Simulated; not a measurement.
**Step by step: reaction energy**

We look at the reaction energy. Reaction: Sn (white tin) + Sn(BN)8 (C2/m) → 2 Sn(BN)4 (Amm2). A negative value means that the right-hand side lies lower.

Sn(BN)4 (Amm2), 18 atoms in the cell; this is a structure built by hand that this text hasn't matched to a measured one; metallic (partly filled levels) with PBE. Conventional cell: a = 13.010 Å, b = 4.992 Å, c = 8.646 Å, α = β = γ = 90.00°.

Sn(BN)8 (C2/m in its r2SCAN+D4 geometry, Cm as relaxed with PBE+D3(BJ)), 17 atoms in the cell; this is a structure built by hand that this text hasn't matched to a measured one; metallic (partly filled levels) with PBE. Conventional cell: a = 8.665 Å, b = 5.003 Å, c = 9.841 Å, α = γ = 90.00°, β = 90.05°.

The program with PAW potentials; structures come from PBE+D3(BJ) relaxations, nuclei static, no net charge. The program runs with its default PAW set. Other levels take these structures, unless marked own geometry. The lattices are those relaxed with PBE+D3(BJ), so at other levels the solids can be strained, which adds to the spread. Larger cells are relaxed on a coarser mesh till forces fall under 0.03 eV/Å, which some starts already meet. A dispersion term (D3(BJ), or D4 for r2SCAN) was computed beside these levels and is taken off wherever the name lacks it. The runs are scalar-relativistic, without spin-orbit coupling. No starting moments were set, so a magnetic state of the widely spaced Sn atoms in the two BN compounds wasn't looked for; if one lies lower, the reaction energy changes.

Total energies of the cells in eV, at zero smearing width. They compare only within one column; the weights balance every element.

```tsv
cell	atoms	weight	r2SCAN	r2SCAN+D4 (own geometry)
Sn(BN)4 (Amm2)	18	+2	-16424.28271	-16425.48664
Sn (white tin)	2	−1	-12077.02965	-12077.30689
Sn(BN)8 (C2/m)	17	−2	-10388.57323	-10389.72710
```

r2SCAN: 2 × (-16424.28271) − (-12077.02965) − 2 × (-10388.57323) = 5.611 eV; dividing by 2 gives 2.81 eV.

r2SCAN+D4 (own geometry): 2 × (-16425.48664) − (-12077.30689) − 2 × (-10389.72710) = 5.788 eV; dividing by 2 gives 2.89 eV.

What follows from the r2SCAN value: Per mole of the reaction as written, 2.805 eV × 96.485 = 270.6 kJ.
